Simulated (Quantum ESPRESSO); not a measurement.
## Worked example: self-consistent single point of TiB2Mo (Amm2, 4 atoms in the cell) in Quantum ESPRESSO

Method: LDA (PZ), GBRV 1.5 ultrasoft (LDA) pseudopotentials (plane waves; Quantum ESPRESSO).

Input as run:

```fortran
&CONTROL
  calculation = 'scf'
  prefix = 'TiB2Mo'
  outdir = './tmp'
  pseudo_dir = './'
  tprnfor = .true.
  tstress = .true.
/
&SYSTEM
  ibrav = 0
  nat = 4
  ntyp = 3
  ecutwfc = 50
  ecutrho = 400
  occupations = 'smearing'
  smearing = 'fd'
  degauss = 0.0073499
/
&ELECTRONS
  conv_thr = 1.0d-9
  mixing_beta = 0.3
/
ATOMIC_SPECIES
Ti    47.8670  ti_lda_v1.4.uspp.F.UPF
B     10.8100  b_lda_v1.4.uspp.F.UPF
Mo    95.9500  mo_lda_v1.uspp.F.UPF
CELL_PARAMETERS {angstrom}
   3.11544000     0.00000000     0.00000000
   0.00000000     1.60565100     4.26666200
   0.00000000    -1.60565100     4.26666200
ATOMIC_POSITIONS {crystal}
Ti    0.00000000    0.14730000    0.14730000
B     0.50000000    0.55875000    0.55875000
B     0.00000000    0.43994000    0.43994000
Mo    0.50000000    0.85402000    0.85402000
K_POINTS {automatic}
10 10 10  0 0 0
```

Output (repeated stretches shortened):

```
     Message from routine setup:
     using ibrav=0 with symmetry is DISCOURAGED, use correct ibrav instead
     G-vector sticks info
     --------------------
     sticks:   dense  smooth     PW     G-vecs:    dense   smooth      PW
     Sum        1619     809    269                38953    13799    2637

     bravais-lattice index     =            0
     lattice parameter (alat)  =       5.8873  a.u.
     unit-cell volume          =     288.0616 (a.u.)^3
     number of atoms/cell      =            4
     number of atomic types    =            3
     number of electrons       =        32.00
     number of Kohn-Sham states=           20
     kinetic-energy cutoff     =      50.0000  Ry
     charge density cutoff     =     400.0000  Ry
     scf convergence threshold =      1.0E-09
     mixing beta               =       0.3000
     number of iterations used =            8  plain     mixing
     Exchange-correlation= SLA  PZ   NOGX NOGC
                           (   1   1   0   0   0   0   0)

     crystal axes: (cart. coord. in units of alat)
               a(1) = (   1.000000   0.000000   0.000000 )
               a(2) = (   0.000000   0.515385   1.369521 )
               a(3) = (   0.000000  -0.515385   1.369521 )

     reciprocal axes: (cart. coord. in units 2 pi/alat)
               b(1) = (  1.000000  0.000000 -0.000000 )
               b(2) = ( -0.000000  0.970149  0.365091 )
               b(3) = (  0.000000 -0.970149  0.365091 )

     ./ti_lda_v1.4.uspp.F.UPF
     Pseudo is Ultrasoft + core correction, Zval = 12.0
     Using radial grid of  851 points,  6 beta functions with:
     Q(r) pseudized with  6 coefficients,  rinner =    1.000   1.000   1.000
                                                       1.000   1.000

     ./b_lda_v1.4.uspp.F.UPF
     Pseudo is Ultrasoft + core correction, Zval =  3.0
     Using radial grid of  781 points,  4 beta functions with:
     Q(r) pseudized with  8 coefficients,  rinner =    1.100   1.100   1.100

     ./mo_lda_v1.uspp.F.UPF
     Pseudo is Ultrasoft + core correction, Zval = 14.0
     Using radial grid of  889 points,  6 beta functions with:
     Q(r) pseudized with  6 coefficients,  rinner =    1.000   1.000   1.000
                                                       1.000   1.000

     atomic species   valence    mass     pseudopotential
     Ti               12.00    47.86700     Ti( 1.00)
     B                 3.00    10.81000     B ( 1.00)
     Mo               14.00    95.95000     Mo( 1.00)

      4 Sym. Ops. (no inversion) found

   Cartesian axes

     site n.     atom                  positions (alat units)
         1        Ti     tau(   1) = (   0.0000000   0.0000000   0.4034610  )
         2        B      tau(   2) = (   0.5000000   0.0000000   1.5304403  )
         3        B      tau(   3) = (   0.0000000   0.0000000   1.2050146  )
         4        Mo     tau(   4) = (   0.5000000   0.0000000   2.3391975  )

     number of k points=   186  Fermi-Dirac smearing, width (Ry)=  0.0073

     Number of k-points >= 100: set verbosity='high' to print them.

     Dense  grid:    38953 G-vectors     FFT dimensions: (  40,  60,  60)

     Smooth grid:    13799 G-vectors     FFT dimensions: (  27,  40,  40)

     Initial potential from superposition of free atoms

     starting charge      30.9986, renormalised to      32.0000

     negative rho (up, down):  8.960E-04 0.000E+00

     Self-consistent Calculation

     iteration #  1     ecut=    50.00 Ry     beta= 0.30
     Davidson diagonalization with overlap
     ethr =  1.00E-02,  avg # of iterations =  2.0

     negative rho (up, down):  6.651E-04 0.000E+00

     total energy              =    -270.95608191 Ry
     estimated scf accuracy    <       2.66703355 Ry

     iteration #  2     ecut=    50.00 Ry     beta= 0.30
     Davidson diagonalization with overlap
     ethr =  8.33E-03,  avg # of iterations =  4.2

     negative rho (up, down):  7.186E-04 0.000E+00

     total energy              =    -271.52949423 Ry
     estimated scf accuracy    <       2.14687351 Ry

     iteration #  3     ecut=    50.00 Ry     beta= 0.30
     Davidson diagonalization with overlap
     ethr =  6.71E-03,  avg # of iterations =  1.8

     negative rho (up, down):  7.993E-04 0.000E+00

     total energy              =    -271.68288178 Ry
     estimated scf accuracy    <       0.10124120 Ry

   [... 11 blocks of this kind left out ...]

     iteration # 15     ecut=    50.00 Ry     beta= 0.30
     Davidson diagonalization with overlap
     ethr =  8.93E-12,  avg # of iterations =  4.0

     negative rho (up, down):  5.554E-04 0.000E+00

     total energy              =    -271.75126557 Ry
     estimated scf accuracy    <          1.2E-09 Ry

     iteration # 16     ecut=    50.00 Ry     beta= 0.30
     Davidson diagonalization with overlap
     ethr =  3.82E-12,  avg # of iterations =  4.1

     negative rho (up, down):  5.553E-04 0.000E+00

     End of self-consistent calculation

     Number of k-points >= 100: set verbosity='high' to print the bands.

     the Fermi energy is    16.4277 ev

!    total energy              =    -271.75126557 Ry
     estimated scf accuracy    <          6.9E-10 Ry
     smearing contrib. (-TS)   =      -0.00217788 Ry
     internal energy E=F+TS    =    -271.74908769 Ry

     The total energy is F=E-TS. E is the sum of the following terms:
     one-electron contribution =     -54.98528109 Ry
     hartree contribution      =      44.22196884 Ry
     xc contribution           =     -43.07723822 Ry
     ewald contribution        =    -217.90853721 Ry

     convergence has been achieved in  16 iterations

     negative rho (up, down):  5.553E-04 0.000E+00

     Forces acting on atoms (cartesian axes, Ry/au):

     atom    1 type  1   force =     0.00000000   -0.00000000   -0.00556300
     atom    2 type  2   force =     0.00000000    0.00000000   -0.00562982
     atom    3 type  2   force =     0.00000000   -0.00000000    0.00390404
     atom    4 type  3   force =     0.00000000    0.00000000    0.00728878

     Total force =     0.011446     Total SCF correction =     0.000027

     negative rho (up, down):  5.553E-04 0.000E+00
          total   stress  (Ry/bohr**3)                   (kbar)     P=     -190.11
  -0.00129541   0.00000000   0.00000000         -190.56        0.00        0.00
   0.00000000  -0.00129164   0.00000000            0.00     -190.01        0.00
   0.00000000   0.00000000  -0.00129002            0.00        0.00     -189.77

   JOB DONE.
```

The run converged in 16 iterations.

The starting cell comes from a database of computed structures (which also holds hypothetical and non-ambient phases and stackings), without a prior relaxation at this level. Its lattice was rescaled by a random factor within 2.5 % of one. Spin polarisation is off. With a pressure of about -19 GPa the cell is away from its equilibrium volume at this level.

Cost on one core of a shared machine: roughly 5 min.
